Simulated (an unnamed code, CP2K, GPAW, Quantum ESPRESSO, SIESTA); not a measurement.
**Na2S (Fm-3m, 3 atoms in the cell) computed with different codes at matched settings**

Relaxation of cell and atoms.

```
Na2S
1.0
    0.00000     3.33213     3.33213
    3.33213     0.00000     3.33213
    3.33213     3.33213     0.00000
Na S
2 1
Direct
  0.25000   0.25000   0.25000
  0.75000   0.75000   0.75000
  0.00000   0.00000   0.00000
```

Shared settings, as the unnamed code writes them: kpoints.mp_grid.grid = 6 6 6; scf.occupations.method = fermi_dirac; scf.occupations.width = 0.02 eV. Potentials and cutoffs stand in the table.

| code | model | final volume (Å³/atom) | gap on the mesh (eV) | cutoff |
|---|---|---|---|---|
| unnamed code | PBE, default PAW files | 23.58 | 2.451 | default |
| SIESTA | GGA PBE, numerical atomic orbitals DZP, PseudoDojo PBE standard norm-conserving potentials (rewritten from UPF to PSML) | 23.02 | 2.554 | grid 400 Ry |
| CP2K | PBE, GPW, DZVP-MOLOPT-SR-GTH basis, GTH-PBE potentials (GTH_POTENTIALS) | 23.81 | 2.312 | grid 950 Ry |
| Quantum ESPRESSO | PBE, GBRV 1.5 ultrasoft (PBE) pseudopotentials | 23.70 | 2.434 | 40 Ry |
| GPAW | PBE, GPAW PAW datasets PBE (gpaw-data 1.0.1) | 23.53 | 2.467 | 800 eV |

Gaps are read on the mesh.

The spread over the programs that give each value: final volume within 0.79 Å³/atom; gap on the mesh within 0.242 eV.

SIESTA and CP2K use small atom-centred bases, whose incompleteness enters pressures, forces and empty levels differently from a plane-wave cutoff. The programs treat the finite-basis stress differently while the cell relaxes: the unnamed code adds an estimate of it.

The starting cell has typed, rounded lattice constants, without a prior relaxation at this level. Its lattice was rescaled by a random factor within 2.5 % of one.

Keys are those of the unnamed code.
